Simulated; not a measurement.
A periodic model of amorphous carbon (C120):

```xyz
120
Lattice="11.0555 -0.0308 -0.1598 -0.0308 10.4763 -0.0516 -0.1598 -0.0516 10.4657" Properties=species:S:1:pos:R:3 pbc="T T T"
C      6.3399     2.2158     2.1021
C      9.4676     0.5590     5.9505
C      2.5496     7.4539     8.3347
C      7.7107     1.5063     8.4525
C      4.1166     8.4552     3.5582
C      5.4251     7.7865    10.2138
C     10.6107     5.3353     5.1679
C      3.9510     0.8846     7.7102
C      7.5593     1.5819     1.6834
C      5.2067     2.3168     1.1496
C      3.9130     1.8837     5.4959
C      3.9780     7.3817     7.5685
C     10.8796     4.2038     5.9030
C      8.4360     9.1475     4.6897
C      2.4711     0.7969     9.8592
C      2.8700     8.2861     9.5767
C      1.6047     3.7768     3.0213
C     10.7796     1.1251     3.3737
C      0.2682     5.5730     2.0208
C      7.4585     3.0910     6.4801
C      9.2875     0.0493     1.1362
C      0.1830     8.4971     5.7442
C      7.2067     2.1711     9.5875
C      2.5059     2.2625    10.2354
C     10.6523     8.1473     4.3346
C      6.8305     3.5702     5.2789
C      3.7926     7.1721     5.7756
C      0.8304     3.8008     8.7270
C      9.8938     3.2194     6.2768
C      7.5466     6.1024     3.8521
C     10.5571     8.9430     6.7622
C      3.3820     2.4149     4.2679
C      4.4432     5.8031     5.8329
C      1.1324     2.6546     5.0634
C     10.4604     6.9449    10.0402
C      1.1255     3.8913     0.6379
C     10.1324     1.8645     5.8135
C      0.6121     5.8142     4.3609
C      0.0766     6.9621     2.1861
C      9.5576     9.9118     6.9476
C      1.3630     7.6983     7.6332
C      5.2445     6.6033     8.1739
C      6.4901     6.9513     3.3513
C      7.7267     1.4716     0.2764
C      1.3436     3.2348     9.9156
C      2.3354     7.2176     5.2746
C      4.1867     4.3791     7.6828
C      8.5634     0.4054    -0.0933
C      4.5813     7.8364     4.7079
C      0.4812     7.2768     3.6616
C      2.1190     2.9135     4.0745
C      5.4047     9.4736     7.2414
C      7.8245     7.4659     0.2606
C      1.6394     1.0133     1.5332
C      0.0053     8.2044     8.0412
C      8.3319     0.2823     8.9366
C      2.0308     0.1492     0.4294
C      2.6921     8.7611     1.6972
C      1.7719     9.1800     0.6149
C      5.7319     5.8677     5.3322
C      5.6920     2.4471     3.3201
C     10.7927     5.5734     9.8561
C      8.7288     6.6757     4.2052
C      8.6481     0.7044     2.2158
C      2.5795     2.2170     1.3279
C      7.6223     7.6485     9.3524
C     10.1394     7.8201     8.8860
C      8.7888     9.6687     8.1168
C      8.8033     8.3363     8.7496
C      2.6990     8.5477     3.1418
C      5.3014     5.1709     8.2472
C      9.3223     5.7999     5.1868
C      7.0535     5.0895     5.0730
C      4.2340     8.0911    -0.0042
C      7.1985     1.8655     7.1123
C      7.3098     9.0246     5.5083
C      0.0575     1.8403     4.8265
C      2.2596     4.7691     5.9331
C      3.9701     2.1987     1.8585
C      3.4379     9.3673     8.6965
C      1.1736     3.6966     6.1478
C      3.3477     1.7887     6.7915
C      0.4375     0.7761     2.2451
C      3.7748     2.9441     9.7388
C      6.5603     7.6466     0.8353
C      5.2036     0.3732     7.3708
C      0.3096     5.0015     0.7413
C     -0.0104     4.9239     8.7969
C      5.3435     1.7865     5.5464
C      3.2360     0.2462     8.7962
C      9.0646     0.0510     4.7199
C      5.6805     7.0174     4.4736
C      3.9908     8.5128     1.3010
C      0.2874     9.0822     0.9204
C      6.1558     7.4679     8.9697
C     10.8723     7.6496     0.8341
C      6.1114     7.6743     2.2031
C      9.4192     0.6705     3.4534
C      3.5839     3.3696     8.4522
C      5.0268     2.8555    10.3699
C     10.6668    10.1543     1.2647
C      8.6458     3.8588     6.5252
C      1.3690     3.2216     7.5320
C      1.8115     3.3889     1.7289
C      4.2849     2.3471     3.1768
C      4.8824     8.3546     2.3839
C      1.3555     7.8275     6.2115
C      9.2136     8.0780     4.1990
C      2.5896     2.6812     7.6202
C      6.0754     2.6333     4.6471
C      6.4398     9.0655     6.3817
C      6.0112     1.2893     6.6495
C      4.3292     8.7756     7.7883
C      6.1891     4.3865     8.9163
C      8.3693     5.1089     5.9094
C      1.8351     5.8317     5.1910
C      0.7808     4.9213     3.1631
C      6.2288     3.2405     9.6022
C      1.8911     7.7999     3.9162
C      3.6083     4.8327     6.4933
```

Computed with PBE, scalar-relativistic without spin-orbit coupling (plane waves to 420 eV, PAW). In the spin-polarised cell the level spacing at the Fermi energy can part levels of unlike spin.

It comes from a melt-quench run on a machine-learned potential (CHGNet), relaxed afterwards by DFT. The hot cell started wider than the set density and was brought back towards it in steps. It is the lowest in DFT energy of 4 quenches. It is a model cell: composition and starting density were chosen by hand, and all elements were melted together. No dispersion term was used. A short ab initio anneal came between quench and relaxation. Its density started from a set value of 1.98 and ended at 1.97 g/cm³. The simulated quench (nominally 390 K/ps over its main leg) is rapid and tends to freeze in more defects than a deposited or slowly cooled glass has. Values belong to this one cell and scatter from quench to quench. The volume was held where the preparation left it and the shape relaxed, at a PBE pressure of 3.6 GPa. Stress components on the final sampling reach 3.6 GPa. On a 2×2×2 Γ-centred mesh force components of up to 0.23 eV/Å stay, since the relaxation ran on one k-point at (1/4, 1/4, 1/4).

Neighbours within C-C 1.76 Å count as bonded.

Problem. Give the coordination numbers, mean bond lengths and angles.

Solution. 
The mean coordination of C is 3.02 (5 with 2, 108 with 3, 7 with 4), the mean C-C bond is 1.444 Å (spread 0.061 Å, 181 counted) and the bond angle at C comes out as mean 117.9°, spread 10.6°.

Problem. Which atoms depart from the most common coordination of their element?

Solution. C24 has 4 (C15 1.51 Å, C84 1.52 Å, C45 1.55 Å, C65 1.56 Å); C38 has 4 (C116 1.48 Å, C7 1.50 Å, C117 1.50 Å, C50 1.63 Å); C46 has 4 (C116 1.48 Å, C107 1.49 Å, C27 1.54 Å, C119 1.54 Å); C50 has 4 (C25 1.51 Å, C119 1.53 Å, C39 1.56 Å, C38 1.63 Å); C53 has 2 (C66 1.39 Å, C85 1.40 Å); C65 has 4 (C104 1.46 Å, C79 1.49 Å, C54 1.54 Å, C24 1.56 Å); C73 has 4 (C26 1.55 Å, C60 1.56 Å, C115 1.56 Å, C30 1.66 Å); C76 has 2 (C111 1.23 Å, C14 1.40 Å); C81 has 4 (C13 1.46 Å, C103 1.48 Å, C34 1.50 Å, C78 1.54 Å); C88 has 2 (C28 1.40 Å, C62 1.42 Å); C111 has 2 (C76 1.23 Å, C52 1.41 Å); C114 has 2 (C118 1.34 Å, C71 1.36 Å).
